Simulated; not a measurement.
**Response to strain in MgB2**

The reference is MgB2 (space group P6/mmm, No. 191; a = 3.0687 Å, c = 3.5118 Å; relaxed with 0.1 eV smearing).

Strains are applied to the cell and any free atomic positions relax.

The values are results of r2SCAN, without spin-orbit coupling, not measurements.

Notes on the quantities. pressure: mean of the normal stresses, compression positive.

```json
[
 {"isotropic strain (%)": "-5.37", "pressure (GPa)": "35.0"},
 {"isotropic strain (%)": "-1.45", "pressure (GPa)": "7.4"},
 {"isotropic strain (%)": "0", "pressure (GPa)": "0.0"},
 {"isotropic strain (%)": "1.84", "pressure (GPa)": "?"},
 {"isotropic strain (%)": "4.79", "pressure (GPa)": "-17.1"}
]
```

Q: Fit P = P₀ − Bδ + Cδ² with δ = (1 + ε)³ − 1 to the rows shown and predict the withheld row.

A: Least squares on the printed values gives P₀ = -0.3 GPa, B = 171 GPa (at held cell shape), C = 395 GPa (largest residual 0.3 GPa); this predicts -8.7 GPa, and the run gives -7.8 GPa, 0.9 higher.

No phonon test of stability was made. The final runs are not spin-polarised.
